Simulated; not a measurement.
Adsorption energy and surface dipole of Cl on the 1x1 (111) surface of fcc Ni, ferromagnetic, one in a 2x1 cell, started at the site 'hollow Ni-Ni-Ni over Ni at depth 4.0 Å', worked from the runs' numbers; total energies count from the potentials' own zero.

These are PBE (plane waves to 420 eV, PAW) values and carry that method's errors.

The 2x1 cell holds half a monolayer, with Cl atoms only one Ni–Ni spacing apart along rows. They repel each other strongly, so the adsorption energy and dipole are those of this crowded layer, not of a lone Cl atom.

Slab: 8 Ni atoms and the Cl, 6.0 Å thick at the start under the adsorbate (thin: gaps and levels are the slab's own); k 7x14x1, smearing 0.1 eV, dipole-corrected; 4 atoms held, the rest relaxed; symmetry of the start imposed; spin-polarised, no spin-orbit, no U, no dispersion correction. At the end it is bonded to 3 Ni. In PBE it is, or lies within 0.03 eV of, the lowest of the starts that converged.

```
quantity                                                            value
----------------------------------------------------------  -------------
slab with the adsorbate                                     -47795.428 eV
clean slab, same cell and mesh                              -46715.169 eV
reference, ½ Cl2(g)                                          -1079.444 eV
area of the cell                                                 10.73 Å²
change of the step from the bottom to the top vacuum level      -0.257 eV
```

**Question.** What is the adsorption energy against this reference?

**Answer.** E(slab + adsorbate) − E(slab) − E(reference) = -0.81 eV, so in this state the adsorbate is more stable than in the reference, at a coverage of 9.32 a nm².

**Question.** What dipole does adsorption add to the slab along the outward normal (Helmholtz relation, ε₀ = 0.005526 e/(V·Å))?

**Answer.** p = −ε₀·A·ΔV = 0.015 e·Å = 0.07 D; its positive end points to the vacuum, which lowers the vacuum level.
